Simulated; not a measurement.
Unnamed-code run on HRh (Fm-3m, 2 atoms in the cell): self-consistent single point.

Level of theory: LDA (PW92), default PAW files made with PBE (plane waves; the unnamed code).

```
CELL_PARAMETERS angstrom
      0.00000     2.02254     2.02254
      2.02254     0.00000     2.02254
      2.02254     2.02254     0.00000
ATOMIC_POSITIONS crystal
  H  0.50000 0.50000 0.50000
  Rh 0.00000 0.00000 0.00000
```
Moments meant for the start (each program seeds them in its own way; μB, in the order of the atoms H Rh): 0.0 1.0.

Reference input (self-consistent single point, DFT, LDA (PW92), plane waves, default PAW files made with PBE): basis.ecutwfc = 420 eV; kpoints.mp_grid.grid = 14 14 14; hamiltonian.xc = lda; hamiltonian.pseudopotentials = {kind: paw} (the program's default PAW files); magnetization.spin_polarized = true; scf.occupations.method = gaussian; scf.occupations.width = 0.1 eV. This run's input differs from it in these lines:

Unnamed-code input:
```diff
@@ -12,3 +12,3 @@
 kpoints:
-  mp_grid: { grid: [14, 14, 14] }
+  mp_grid: { grid: [23, 23, 23] }
 hamiltonian:
@@ -19,3 +19,3 @@
 scf:
-  occupations: { method: gaussian, width: 0.1 eV }
+  occupations: { method: methfessel_paxton, width: 0.02 eV }
 output:
```

Output, abridged:

```
SCF iter   1: F=—  HF=-6295.172459 eV  |F-HF|=—  |Δ(HF+E_count)|=         —  Δρ=7.88e-2 (↑7.88e-2 ↓3.27e-2)  dr2=1.87e0  dr2_m=1.73e-1  M=0.314 μB ∫|m|=0.318 μB  β_m=0.30  ethr=3.10e-3  ⟨swp⟩=4.6  Hψ=52497  notcnv=0
Mixer restart at iter 1: flushing history
all-band conjugate gradients solve this SCF's bands
preconditioner: auto → none
   [... lines left out ...]
SCF iter  12: F=—  HF=-6294.268954 eV  |F-HF|=—  |Δ(HF+E_count)|=   6.94e-9  S|Δr|=    0.00e0  Δρ=1.83e-6 (↑1.83e-6 ↓1.44e-6)  dr2=1.65e-10  dr2_m=3.40e-10  M=0.301 μB ∫|m|=0.310 μB  β_m=0.89  ethr=1.58e-11  ⟨swp⟩=3.0  Hψ=26140  notcnv=0
SCF iter  13: F=-6294.268954 eV  HF=-6294.268954 eV  |F-HF|=3.64e-12  |Δ(HF+E_count)|=  5.88e-10  S|Δr|=    0.00e0  Δρ=4.23e-7 (↑4.23e-7 ↓2.33e-7)  dr2=8.96e-12  dr2_m=1.54e-11  M=0.301 μB ∫|m|=0.310 μB  ethr=1.00e-12  ⟨swp⟩=2.0  Hψ=19709  notcnv=0
SCF 1 converged in 13 iterations: F = -6294.268954 eV  dr2 = 8.96e-12
Stability not checked (fill_not_monotonic)
Magnetization: 0.3009 μB (9.1505 up, 8.8495 down)
Absolute magnetization: 0.3099 μB (∫|ρ↑−ρ↓|, with the PAW one-centre terms)
Spin contamination: 0.0003 ħ² per cell (⟨S²⟩ above its minimum at these occupations)
Per-site moments (μB) at R_I (Å): [(-0.001853342010145032, 0.834298575), (0.25053693598125487, 0.834298575)]
Free energy (F): -6294.268954 eV
Internal energy: -6294.268955 eV  (E = F + TS)
E sigma→0 (E₀):  -6294.268954 eV
Entropy (-TS):   0.000001 eV (0.000 meV/atom)
Fermi energy:    19.042881 eV
   [... lines left out ...]
  atom   2  Rh    -0.00000000     0.00000000     0.00000000
--- Stress (GPa, compression-positive) ---
      -14.252520       0.000000      -0.000000
       -0.000000     -14.252520      -0.000000
        0.000000      -0.000000     -14.252520
  P = ⅓ Tr σ = -14.2525 GPa (-142.525 kbar)
  The stress holds the Pulay correction. Without it, at fixed plane waves, as pw.x and ABINIT print it: P = -14.4139 GPa
```

The run converged in 13 iterations. Against the reference run the free energy rises by 5.6 meV/atom, the pressure goes from -14.48 to -14.25 GPa and the size of the net moment goes from 0.00 to 0.15 μB/atom. The free energies hold different smearing terms (-5.8 meV/atom in the reference run, about zero here), so their difference does not rank the two magnetic states. A width of 0.02 eV is narrow for a metal even on this mesh, and the small moment may come from the sampling of the Fermi surface: it does not show that HRh is ferromagnetic.

The starting cell comes from a database of computed structures (which also holds hypothetical and non-ambient phases and stackings), without a prior relaxation at this level. Its lattice was rescaled by up to half a per cent. The magnetic order is the one reached from the typed start; others were not searched systematically. With a pressure of about -14 GPa the cell is away from its equilibrium volume at this level. The unnamed code's pressure includes its estimate of the finite-basis (Pulay) stress.
